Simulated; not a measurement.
Consider a 32-atom cell of (Zn,Cd)Se started in the zinc blende structure, site fractions Zn 0.500, Cd 0.500, short-range order -0.08 among the nearest mixed sites of the first mixed sublattice (0 is random, a negative value favours unlike neighbours), space group P1 at the end. Its start:

```
CELL_PARAMETERS angstrom
     -5.97713     5.97829     5.97772
      5.97611    -5.97749     5.97591
      5.97749     5.97785    -5.97693
ATOMIC_POSITIONS crystal
  Zn 0.00087 0.25073 0.75061
  Cd 0.00143 0.49993 0.50434
  Cd 0.00629 0.75479 0.25513
  Cd 0.24681 0.99700 0.74687
  Cd 0.00715 0.00707 0.00262
  Zn 0.25334 0.25302 0.49916
  Zn 0.25938 0.50394 0.25409
  Zn 0.49539 0.74526 0.74064
  Zn 0.25597 0.74999 0.00377
  Zn 0.50055 0.99605 0.49658
  Zn 0.49574 0.24909 0.25453
  Cd 0.74596 0.49556 0.74407
  Cd 0.49097 0.49974 0.99700
  Zn 0.74181 0.75011 0.50168
  Cd 0.74560 0.00292 0.25407
  Cd 0.75012 0.24848 0.99548
  Se 0.23462 0.49825 0.00065
  Se 0.26391 0.75083 0.76522
  Se 0.26904 0.01790 0.50340
  Se 0.49925 0.25011 0.01603
  Se 0.26152 0.26472 0.26266
  Se 0.48761 0.50066 0.73789
  Se 0.49764 0.75095 0.49858
  Se 0.73481 0.98151 0.98510
  Se 0.48694 0.00105 0.25139
  Se 0.74810 0.23414 0.73179
  Se 0.73781 0.50120 0.48571
  Se 0.01357 0.74902 0.99696
  Se 0.74969 0.74910 0.26407
  Se 0.98580 0.99892 0.73523
  Se 0.01468 0.24901 0.51342
  Se 0.01761 0.49896 0.25127
```

The mixing enthalpy is taken against the end members in the zinc blende type (which need not be the stable form of CdSe), relaxed in the same cell and mesh.

Computed with PBE (plane waves to 420 eV, PAW). Scalar-relativistic, without spin–orbit coupling; PBE gaps are too small against experiment. Its k-point mesh 3×3×3, Fermi–Dirac width 0.01 eV.

```
end member  weight  volume per atom (Å³)  PBE gap (eV)
----------  ------  --------------------  ------------
ZnSe         0.500                 23.56          1.15
CdSe         0.500                 29.73          0.49
```

Problem. Predict the alloy's volume, bond lengths, mixing enthalpy and gap.

Solution. The volume per atom is 26.47 Å³, the Se–Zn bonds (within 1.22 times the sum of covalent radii) is 2.503 Å on average, from 2.474 to 2.533 (32) and the Cd–Se bonds (within 1.22 times the sum of covalent radii) comes out as 2.666 Å on average, from 2.652 to 2.678 (32). The mixing enthalpy per site of the mixed sublattice is 23 meV, the departure of the mean lattice parameter from Vegard's line comes out as under 0.15 %, inside the noise of the relaxations and the PBE gap over the mesh and listed points off it comes out as 0.72 eV. The gap bowing from this cell (PBE) is 0.4 eV.
